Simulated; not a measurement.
Seebeck coefficient (μV/K, mean over directions) of p-type CsH (Pm-3m) against carrier density, PBEsol, rigid bands. Computed gap 2.54 eV; densities at which minority carriers matter at this gap, or further valleys turn the trend, are left out. Conductivity mass 0.45 mₑ (harmonic mean over directions), N_v = 7.1e18 cm⁻³ at 300 K.

| hole density | 300 K | 500 K |
|---|---|---|
| 1e16 cm⁻³ | 784 | 900 |
| 1e17 cm⁻³ | 586 | 702 |
| 1e18 cm⁻³ | 389 | 504 |
| 3e18 cm⁻³ | ___ | ___ |
| 1e19 cm⁻³ | 205 | 316 |
| 3e19 cm⁻³ | 141 | 240 |
| 1e20 cm⁻³ | 113 | 180 |
| 3e20 cm⁻³ | 89 | 134 |
| 1e21 cm⁻³ | ___ | 82 |

**Question.** Some entries are withheld; supply them.

**Answer.** 
- 3e18 cm⁻³, 300 K: 297
- 3e18 cm⁻³, 500 K: 412
- 1e21 cm⁻³, 300 K: 51

Rigid bands with a gap fixed in temperature, one relaxation time for all states, no polarons or phonon drag, and whether or not such doping can be reached. Spin-orbit coupling is left out; where it splits the top of the valence band, N_v and the p-type Seebeck coefficient come out somewhat high without it.

Computed structure, not matched to a measured one here, so possibly hypothetical: CsH (Pm-3m).
